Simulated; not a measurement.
A geometry from early in the relaxation of SiH3 on the (100) surface of germanium (p(2x2) alternately buckled dimers; a constructed slab, bottom: dihydride, held), one in a cell of 66 Å², started at the site 'bridge Ge-Ge (span 4.1 Å)'.

```xyz
44
Lattice="8.1459 0.0000 0.0000 0.0000 8.1459 0.0000 0.0000 0.0000 30.5000" Properties=species:S:1:pos:R:3 pbc="T T T"
Ge     2.0365     0.0000    10.6177
Ge     6.1094     0.0000    10.6177
Ge     2.0365     4.0729    10.6177
Ge     6.1094     4.0729    10.6177
Ge     2.0365     2.0365    12.0578
Ge     6.1094     2.0365    12.0578
Ge     2.0365     6.1094    12.0578
Ge     6.1094     6.1094    12.0578
Ge    -0.0164     2.0385    13.4840
Ge     4.0894     2.0344    13.4840
Ge    -0.0164     6.1074    13.4840
Ge     4.0894     6.1114    13.4840
Ge    -0.0696     0.0000    14.9154
Ge     4.0857     0.0000    14.9220
Ge    -0.0127     4.0729    14.9220
Ge     4.1425     4.0729    14.9154
Ge     2.0048    -0.0184    16.2679
Ge     6.0788     0.0035    16.4297
Ge     2.0733     4.0746    16.2493
Ge     6.1411     4.0690    16.4167
Ge     2.0717     2.0438    17.6329
Ge     6.0764     2.0466    17.8844
Ge     2.0444     6.0927    17.6771
Ge     6.0884     6.0969    17.8756
Ge     0.0931     1.8620    19.1678
Ge     3.9928     2.2002    19.2632
Ge     0.0576     6.0800    19.2440
Ge     4.0159     5.9471    19.2640
Ge     0.7922    -0.0712    20.6705
Ge     3.1645    -0.0119    19.9204
Ge     1.0795     3.9686    20.0223
Ge     3.4862     4.0805    20.9461
H      3.2426     0.0000     9.6127
H      0.8304     0.0000     9.6127
H      7.3155     0.0000     9.6127
H      4.9033     0.0000     9.6127
H      3.2426     4.0729     9.6127
H      0.8304     4.0729     9.6127
H      7.3155     4.0729     9.6127
H      4.9033     4.0729     9.6127
Si     0.7204     2.0141    22.3079
H      2.1569     2.0567    22.7397
H      0.1584     3.4216    22.5126
H     -0.1142     1.1697    23.2248
```

Model: 44-atom slab, 11.3 Å thick at the start with caps and adatoms under the adsorbate (thin: gaps and levels are the slab's own), 3x3x1 mesh, Fermi-Dirac 0.01 eV, dipole correction, one frame; no symmetry held; spin-polarised, no spin-orbit, no U, no dispersion correction.

Q: Which of the free atoms feel forces over three tenths of the largest with PBE, and what are they? Held atoms (counted from 1): 1, 2, 3, 4, 5, 6, 7, 8, 9, 10, 11, 12, 13, 14, 15, 16, 33, 34, 35, 36, 37, 38, 39, 40.

A: 

| atom | Fx (eV/Å) | Fy | Fz |
|---|---|---|---|
| Si41 | -0.06 | -0.48 | 0.25 |
| Ge29 | -0.09 | 0.51 | 0.10 |
| H43 | 0.08 | -0.24 | -0.23 |
| H44 | 0.00 | 0.22 | 0.24 |
| Ge25 | 0.03 | 0.05 | -0.17 |
| Ge30 | 0.17 | 0.04 | 0.03 |
| Ge27 | -0.03 | -0.12 | 0.10 |
| H42 | -0.12 | 0.01 | 0.11 |
